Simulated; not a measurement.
Formation energy of the localised charge states of Y on the Si site in 3C silicon carbide (start: the Si site; 64-site cell, 2×2×2 shifted sampling) against the Fermi level, C-rich (Δμ(Si) = -0.41 eV, Δμ(Y) = -0.93 eV, bounded by Y5Si3 (P6_3/mcm); only phases computed here count, gases as isolated molecules at 0 K). Computed with PBE, PAW (plane waves to 420 eV).

Charges with a result: +1, 0, −1. Others weren't obtained, and one of them could lie lower, also by skipping a charge.

Set-up: 64-site cell; 2×2×2 shifted k-points; host gap 1.37 eV; charged states image-corrected; finite-size errors of tenths of an eV; flagged in the runs: a doubtful potential alignment, a strain field that reaches the edge of the cell.

Left out: charge +1 (level within 0.1 eV of a band edge or past it).

```
E_F − E_VBM (eV)  q = 0  q = −1
----------------  -----  ------
0.00               4.91    5.42
0.17               4.91    5.24
0.34               4.91    5.07
0.51               4.91    4.90
0.69               4.91    4.73
0.86               4.91    4.56
1.03               4.91    4.39
1.20               4.91    4.22
1.37               4.91    4.04
```

Crossings of the lowest lines: (0/−1) at 0.51 eV.
